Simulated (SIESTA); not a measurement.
A self-consistent single point of SiC (P6_3mc, 4 atoms in the cell) with SIESTA.

Method of the run: GGA PBEsol, numerical atomic orbitals DZP, PseudoDojo PBEsol standard norm-conserving potentials (rewritten from UPF to PSML) in SIESTA.

```yaml
crystal:
  lattice:
    - [3.07351, 0.00000, 0.00000]
    - [-1.53676, 2.66174, 0.00000]
    - [0.00000, 0.00000, 5.04525]
  atoms:
    - { symbol: Si, position: [0.33333, 0.66667, 0.49960] }
    - { symbol: Si, position: [0.66667, 0.33333, 0.99960] }
    - { symbol: C, position: [0.33333, 0.66667, 0.87540] }
    - { symbol: C, position: [0.66667, 0.33333, 0.37540] }
```

Reference input (self-consistent single point, DFT, GGA PBE, numerical atomic orbitals DZP, PseudoDojo PBE standard norm-conserving potentials (rewritten from UPF to PSML)): XC.functional = GGA; XC.authors = PBE; potentials = PseudoDojo PBE standard; PAO.BasisSize = DZP; PAO.EnergyShift = 0.005 Ry; MeshCutoff = 300 Ry; kgrid.MonkhorstPack = 6 6 4; OccupationFunction = FD; ElectronicTemperature = 0.02 eV; MaxSCFIterations = 150; SCF.Mixer.Method = Pulay; SCF.Mixer.Weight = 0.25. This run's input differs from it in these lines:

```diff
@@ -1,2 +1,2 @@
-# files in the folder: Si.psml C.psml (PseudoDojo PBE standard)
+# files in the folder: Si.psml C.psml (PseudoDojo PBEsol standard)
 SystemName  SiC
@@ -25,3 +25,3 @@
 XC.functional                GGA
-XC.authors                   PBE
+XC.authors                   PBEsol
 PAO.BasisSize                DZP
```

Log, with long lists cut:

```
        iscf     Eharris(eV)        E_KS(eV)     FreeEng(eV)     dDmax    Ef(eV) dHmax(eV)
   scf:    1     -533.225119     -553.823170     -553.823170  1.768742 -6.268775  5.847360
   scf:    2     -559.113218     -556.827429     -556.827429  0.138813 -5.715508  2.481756
   scf:    3     -557.700445     -557.446090     -557.446090  0.097909 -5.327963  0.114826
   scf:    4     -557.450815     -557.448645     -557.448645  0.015420 -5.272892  0.049230
   scf:    5     -557.449030     -557.448900     -557.448900  0.002702 -5.281001  0.005732
   scf:    6     -557.448915     -557.448908     -557.448908  0.001957 -5.281860  0.002053
   scf:    7     -557.448908     -557.448908     -557.448908  0.000849 -5.282731  0.000438
   scf:    8     -557.448908     -557.448908     -557.448908  0.000074 -5.282560  0.000045
SCF Convergence by DM+H criterion
max |DM_out - DM_in|         :     0.0000737869
max |H_out - H_in|      (eV) :     0.0000452460
SCF cycle converged after 8 iterations

Using DM_out to compute the final energy and forces

siesta: E_KS(eV) =             -557.4489

siesta: E_KS - E_eggbox =      -557.4489

siesta: Atomic forces (eV/Ang):
     1    0.000035   -0.000020    0.011938
     2   -0.000035    0.000020    0.011938
     3    0.000027   -0.000015   -0.014193
     4   -0.000027    0.000015   -0.014193
   Tot   -0.000000   -0.000000   -0.004510
   Max    0.014193
   Res    0.007572    sqrt( Sum f_i^2 / 3N )
   Max    0.014193    constrained

Stress tensor Voigt[x,y,z,yz,xz,xy] (kbar):      -34.14      -34.14      -28.21       -0.00       -0.00       -0.00
(Free)E + p*V (eV/cell)     -556.6204
   [... lines left out ...]
siesta: FreeEng =      -557.448908
siesta: Cell volume =         41.274577 Ang**3
siesta:          32.16254175         31.95229777  kBar
   [... lines left out ...]
              0.015   0.013   0.019   0.013   0.015
   4  3.952   0.598   0.474   0.265   0.373   0.265   0.666   0.571   0.666
              0.015   0.013   0.019   0.013   0.015

mulliken: Qtot =       16.000

Mulliken Atomic Populations:
Atom #   charge [q] valence [e]  Species
     1    -0.047932    4.047932  Si
     2    -0.047932    4.047932  Si
     3     0.047932    3.952068  C
     4     0.047932    3.952068  C
 Total     0.000000
```

The run converged in 8 iterations. Against the reference run the pressure goes from 6.59 to 3.22 GPa, the largest force hardly changes (0.015 to 0.014 eV/Å) and the gap on the mesh goes from 2.264 to 2.105 eV.

The starting cell comes from a database of computed structures (which also holds hypothetical and non-ambient phases and stackings), without a prior relaxation at this level. Values carry the incompleteness of an atom-centred basis. The Mulliken charges, slightly negative on Si and positive on C, are an artefact of how this basis shares out the overlap: carbon is the more electronegative element and draws electrons from silicon. With a pressure of about 3 GPa the cell is away from its equilibrium volume at this level.
